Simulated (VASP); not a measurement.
# CsI: stress against strain

CsI (CsCl type, Pm-3m, 46.064 Å³/atom and stress up to 0.03 GPa in the relaxed cell, cube axes along x, y and z) under an equal strain ε along x and y, with z held. PBEsol in VASP (plane waves, PAW), 480 eV, 8×8×8 Γ-centred mesh, Gaussian smearing 0.05 eV; ions are relaxed, or left where forces stay under 0.02 eV/Å, within the symmetry of each cell. Stress is positive for a compressed cell.

Here s stands for strain and y for stress xx.

```csv
strain (%),stress xx (GPa)
-3.00,?
-1.50,0.48
-1.00,0.30
-0.50,0.13
0.00,-0.03
0.50,-0.18
1.00,-0.33
1.50,-0.47
```

Taking a straight line for y over the 7 complete rows: Means: s 0, y -0.014. About the means, the sum of products is -2.2100 and the sum of squares of s is 7.0000; the slope is their ratio. Least squares gives y = -0.014 - 0.3157·s. Residuals (row less fit): 0.020, -0.002, -0.014, -0.016, -0.008, 0.000, 0.018; standard error 0.016 (degrees of freedom: 5). The slope gives the elastic constants C11 + C12 = 31.6 ± 0.6 GPa (± standard error of the fit, which holds the terms cut off).

Task: Predict the withheld y at s = -3.00 from the fit, and compare with the calculation.

Result: y = -0.014 - 0.3157 × (-3.0) = 0.933 GPa. The calculation gives 1.06 GPa, 0.127 GPa above the prediction (8.3 % of the range of y in the table). The row lies outside the fitted rows, so this is an extrapolation. From the scatter of the fitted rows alone, a prediction at this place has a standard error of 0.025 GPa, so the miss is 5.1 times that.

A polynomial of degree 2 through the 12 other runs of the series gives 1.05 there, so most of the miss is curvature that the fit leaves out. Spin-orbit coupling is left out, which can shift these values for the heavy elements here. Rows are the converged runs of the series near zero and its far end, less any whose ions stayed unrelaxed beside relaxed ones; series whose fitted rows scatter by over a few per cent of the range, as at a crossing or softening among them, aren't shown in this form. Most that stay on the fit to the last digits aren't either.
